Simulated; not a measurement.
**What biaxial strain +1.50 %, plane normal [001], relaxed out of plane does to Ag**

Take Ag in the fcc (Cu type) structure (space group Fm-3m, No. 225; a = 4.148 Å; relaxed with 0.1 eV smearing) as the base. Axes: x, y, z lie along the cube axes.

Now apply this change: biaxial strain +1.50 %, plane normal [001], relaxed out of plane (Cartesian); in-plane vectors clamped, the third vector and the atoms free.

Method: PBE, without spin-orbit coupling. k-mesh 27×27×27 (Γ-centred); smearing 0.1 eV (Fermi–Dirac).

| quantity | base | changed | shift |
|---|---|---|---|
| volume per atom | 17.85 Å³ | 17.97 Å³ | +0.128 Å³ |
| space group | Fm-3m (No. 225) | I4/mmm (No. 139) | – |
| energy relative to the base (free energy F) | 0 meV/atom | +1.6 meV/atom | +1.6 meV/atom |
| pressure (mean of the normal stresses, compression positive) | 0.0 GPa | -0.6 GPa | -0.6 GPa |
| band gap | zero | zero | – |
| out-of-plane strain | – | -2.24 % | – |
| ratio −ε⊥/ε∥ | – | 1.49 | – |

No phonon test of stability was made.
